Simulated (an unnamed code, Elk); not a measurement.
An unnamed-code input for a self-consistent single point of CaMnO2 (Pmn2_1, 8 atoms in the cell) (DFT, PBEsol, plane waves, PAW files made with PBE):

Unnamed-code input:
```yaml
crystal:
  lattice:
    - [3.25144000, 0.00000000, 0.00000000]
    - [0.00000000, 6.46282000, 0.00000000]
    - [0.00000000, 0.00000000, 4.69014000]
  atoms:
    - { symbol: Ca, position: [0.00000000, 0.63537000, 0.50089000] }
    - { symbol: Ca, position: [0.50000000, 0.36463000, 0.00089000] }
    - { symbol: Mn, position: [0.00000000, 0.12200000, 0.50479000], spin: 4.0 }
    - { symbol: Mn, position: [0.50000000, 0.87800000, 0.00479000], spin: 4.0 }
    - { symbol: O, position: [0.50000000, 0.89368000, 0.49422000] }
    - { symbol: O, position: [0.00000000, 0.10632000, 0.99422000] }
    - { symbol: O, position: [0.00000000, 0.63590000, 0.00009000] }
    - { symbol: O, position: [0.50000000, 0.36410000, 0.50009000] }
kpoints:
  mp_grid:
    grid: [5, 3, 3]
hamiltonian:
  xc: pbesol
  pseudopotentials:
    paw: { folder: ./paw }
    kind: paw
magnetization:
  spin_polarized: true
scf:
  occupations:
    method: fermi_dirac
    width: 0.01
output:
  forces: true
  eigenvalues: true
  stress: true
```

### Question
Write the same calculation as an input for Elk.

### Answer
One input for the same self-consistent ground state (others would do too). It leaves out the forces and stress that the unnamed-code input also asks for:

```
tasks
  0

xctype
  22

spinpol
  .true.

reducebf
  0.7

rgkmax
  7.0

rmtscf
  0.92

nempty
  8

stype
  3

swidth
  0.000367493

avec
    6.1443311107    0.0000000000    0.0000000000
    0.0000000000   12.2129597928    0.0000000000
    0.0000000000    0.0000000000    8.8630800862

sppath
  'species/'

atoms
  3   : nspecies
  'Ca.in'   : spfname
  2   : natoms; atposl, bfcmt below
  0.0000000000  0.6353700000  0.5008900000    0.0 0.0 0.0
  0.5000000000  0.3646300000  0.0008900000    0.0 0.0 0.0
  'Mn.in'   : spfname
  2   : natoms; atposl, bfcmt below
  0.0000000000  0.1220000000  0.5047900000    0.0 0.0 -1.0
  0.5000000000  0.8780000000  0.0047900000    0.0 0.0 -1.0
  'O.in'   : spfname
  4   : natoms; atposl, bfcmt below
  0.5000000000  0.8936800000  0.4942200000    0.0 0.0 0.0
  0.0000000000  0.1063200000  0.9942200000    0.0 0.0 0.0
  0.0000000000  0.6359000000  0.0000900000    0.0 0.0 0.0
  0.5000000000  0.3641000000  0.5000900000    0.0 0.0 0.0

ngridk
  5 3 3
```

Basis settings and potentials, where a program has them, do not carry over. This input uses DFT, PBEsol, all-electron FP-LAPW, Elk's shipped species files, default APW+lo basis.

The starting cell comes from a database of computed structures (which also holds hypothetical and non-ambient phases and stackings), without a prior relaxation at this level.
